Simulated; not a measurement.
Consider a 24-atom cell of (Hf,Ti)O2 started in the monoclinic (baddeleyite) structure, site fractions Hf 0.750, Ti 0.250, short-range order +0.05 among the nearest mixed sites of the first mixed sublattice (0 is random, a negative value favours unlike neighbours), space group P2_1 at the end. Its start:

```yaml
crystal:
  lattice:
    - [10.00834, 0.00000, -1.70956]
    - [0.00000, 5.12079, 0.00000]
    - [0.00456, 0.00000, 5.27309]
  atoms:
    - { symbol: Hf, position: [0.14469, 0.46066, 0.71173] }
    - { symbol: Hf, position: [0.63501, 0.45797, 0.70401] }
    - { symbol: Ti, position: [0.36385, 0.55205, 0.29578] }
    - { symbol: Hf, position: [0.86529, 0.54178, 0.29305] }
    - { symbol: Hf, position: [0.35531, 0.96066, 0.78827] }
    - { symbol: Hf, position: [0.86499, 0.95797, 0.79599] }
    - { symbol: Ti, position: [0.13615, 0.05205, 0.20422] }
    - { symbol: Hf, position: [0.63471, 0.04178, 0.20695] }
    - { symbol: O, position: [0.04097, 0.16573, 0.85373] }
    - { symbol: O, position: [0.53449, 0.16082, 0.84601] }
    - { symbol: O, position: [0.46144, 0.81364, 0.15701] }
    - { symbol: O, position: [0.97329, 0.83429, 0.15755] }
    - { symbol: O, position: [0.45903, 0.66573, 0.64627] }
    - { symbol: O, position: [0.96551, 0.66082, 0.65399] }
    - { symbol: O, position: [0.03856, 0.31364, 0.34299] }
    - { symbol: O, position: [0.52671, 0.33429, 0.34245] }
    - { symbol: O, position: [0.22199, 0.75007, 0.97319] }
    - { symbol: O, position: [0.72600, 0.74282, 0.97827] }
    - { symbol: O, position: [0.27610, 0.26490, 0.03933] }
    - { symbol: O, position: [0.77636, 0.25526, 0.02404] }
    - { symbol: O, position: [0.27801, 0.25007, 0.52681] }
    - { symbol: O, position: [0.77400, 0.24282, 0.52173] }
    - { symbol: O, position: [0.22390, 0.76490, 0.46067] }
    - { symbol: O, position: [0.72364, 0.75526, 0.47596] }
```

All values below come from PBE (plane waves to 420 eV, PAW). No spin–orbit coupling; the runs are not spin-polarised; PBE gaps are too small against experiment. Its k-point mesh 2×4×4, Fermi–Dirac width 0.01 eV.

Question: Predict the alloy's volume, bond lengths and gap.

Answer: The volume per atom is 11.36 Å³, the Hf–O bonds (within 1.22 times the sum of covalent radii) is 2.153 Å on average, from 2.047 to 2.299 (42) and the O–Ti bonds (within 1.22 times the sum of covalent radii) comes out as 2.083 Å on average, from 1.877 to 2.290 (14). The PBE gap over the mesh and listed points off it is 2.82 eV.
